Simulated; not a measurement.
## How far PBE and r2SCAN part for InN, biaxial strain −4.18 %, plane normal [001], relaxed out of plane

Start from InN in the zinc blende structure (space group F-43m, No. 216; a = 5.049 Å). Axes: x, y, z lie along the cube axes.

(Cell as relaxed with PBE.)

Levels (PAW, earlier PAW set): PBE (420 eV, no spin-orbit coupling); r2SCAN (500 eV, no SOC).

Each level relaxes its own structure.

| base | PBE | r2SCAN |
|---|---|---|
| volume per atom | 16.09 Å³ | 15.62 Å³ |
| lattice parameter a | 5.049 Å | 5.000 Å |
| band gap | zero | zero |

Perturbation: biaxial strain −4.18 %, plane normal [001], relaxed out of plane (Cartesian); in-plane vectors clamped, the third vector and the atoms free.

```csv
quantity,PBE,r2SCAN
"pressure (mean of the normal stresses, compression positive)",4.3 GPa,4.5 GPa
shortest interatomic distance,2.164 Å,2.145 Å
```

PBE's pressure lies 0.27 GPa below r2SCAN's; PBE's shortest interatomic distance lies 0.0197 Å above r2SCAN's (0.9 %). Neither level is exact; r2SCAN is the comparison here, not a measurement.

The mesh was chosen for an insulator and is coarse for the gapless case. Stability against distortions was not tested. The final runs are not spin-polarised. This is not the structure that InN has at room temperature and ambient pressure. A zero or small gap of InN can be the functional's error rather than a property of the material.
